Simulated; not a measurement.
**A short convergence ladder for CaBr2 (Pnnm, 6 atoms in the cell)**

```
CaBr2
1.0
    6.68825     0.00000     0.00000
    0.00000     6.94006     0.00000
    0.00000     0.00000     4.38760
Ca Br
2 4
Direct
  0.00000   0.00000   0.00000
  0.50000   0.50000   0.50000
  0.27545   0.32747   0.00000
  0.72455   0.67253   0.00000
  0.77545   0.17253   0.50000
  0.22455   0.82747   0.50000
```

Base method: LDA (PW92), default PAW files made with PBE (plane waves).

Base settings: basis.ecutwfc = 30.9 Ry; kpoints.mp_grid.grid = 3 3 5; hamiltonian.xc = lda; hamiltonian.pseudopotentials = {kind: paw} (the program's default PAW files); scf.occupations.method = fixed.

Core times come from one kind of shared machine, to one figure; runs under 30 s give none.

**The force threshold of a relaxation**

On CaBr₂ (P2, 6 atoms in the cell): one atom moved by 0.15 angstrom.

In this ladder: relax = atoms.

The mesh stays at the base's, so the ladder's end is converged at best in this setting alone.

Only quantities that move along the ladder and can be compared are tabulated.

| relax.f_tol | free energy less the last step's (meV/atom) | largest force left (eV/Å) | relaxation steps | core time / last (rough) |
|---|---|---|---|---|
| 0.2 eV/Å | 0.70 | 0.0795 | 3 | 0.4 |
| 0.05 eV/Å | 0.03 | 0.0047 | 4 | 0.5 |
| 0.02 eV/Å | 0.03 | 0.0047 | 5 | 0.6 |
| 0.005 eV/Å | 0.00 | 0.0049 | 7 | 0.8 |
| 0.001 eV/Å | 0.00 | 0.0001 | 9 | 1 |

Coarsest relax.f_tol that holds the largest force left within 0.01 eV/Å of the last step, with all finer ones: 0.05 eV/Å; the step before is off by 0.079 eV/Å.

Coarsest relax.f_tol that holds the free energy within 0.5 meV/atom of the last step, with all finer ones: 0.05 eV/Å; the step before is off by 0.70 meV/atom.

On the base run: the starting cell comes from a database of computed structures (which also holds hypothetical and non-ambient phases and stackings), without a prior relaxation at this level. Its lattice was rescaled by up to half a per cent.

Keys are those of the program.
